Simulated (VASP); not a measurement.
**BN: band gap against strain**

BN (wurtzite, P6_3mc, 5.912 Å³/atom and stress up to 0.16 GPa in the relaxed cell, c along z) under an equal strain ε along x and y, with z held. r2SCAN in VASP (plane waves, PAW), 600 eV, 18×18×8 Γ-centred mesh, Gaussian smearing 0.05 eV; ions are relaxed, or left where forces stay under 0.02 eV/Å, within the symmetry of each cell. Gaps are the smallest on the run's k-mesh, which can miss an edge that lies off it, without spin-orbit coupling; in all rows the valence edge lies at Γ and the conduction edge at about 1.7 Å⁻¹ from Γ.

Here s stands for strain and Eg for gap.

```
strain (%)  gap (eV)
----------  --------
-3.00              ?
-1.50           5.60
-1.00           5.64
-0.50           5.68
0.00            5.72
```

Problem. Fit Eg against s with a straight line, and predict the withheld value at s = -3.00.

Solution. Means: s -0.75000, Eg 5.660. About the means, the sum of products is 0.10000 and the sum of squares of s is 1.2500; the slope is their ratio. Least squares gives Eg = 5.720 + 0.0800·s. Residuals (row less fit): 0.000, 0.000, 0.000, 0.000; standard error 0.000 (degrees of freedom: 2). Over these rows the gap moves by about 8 eV per unit strain; the zero residuals don't make the slope exact, since the gaps are rounded to 0.01 eV. At the withheld row, Eg = 5.720 + 0.0800 × (-3.0) = 5.480 eV. The calculation gives 5.43 eV, 0.050 eV below the prediction (17.2 % of the range of Eg in the table with the withheld value filled in). The row lies outside the fitted rows, so this is an extrapolation. The scatter of the fitted rows lies below the last printed digit.

A polynomial of degree 2 through the 6 other runs of the series gives 5.43 there, so most of the miss is curvature that the fit leaves out. BN is here a metastable high-pressure form. Rows are the converged runs of the series near zero and its far end, less any whose ions stayed unrelaxed beside relaxed ones; series whose fitted rows scatter by over a few per cent of the range, as at a crossing or softening among them, aren't shown in this form. Most that stay on the fit to the last digits aren't either.
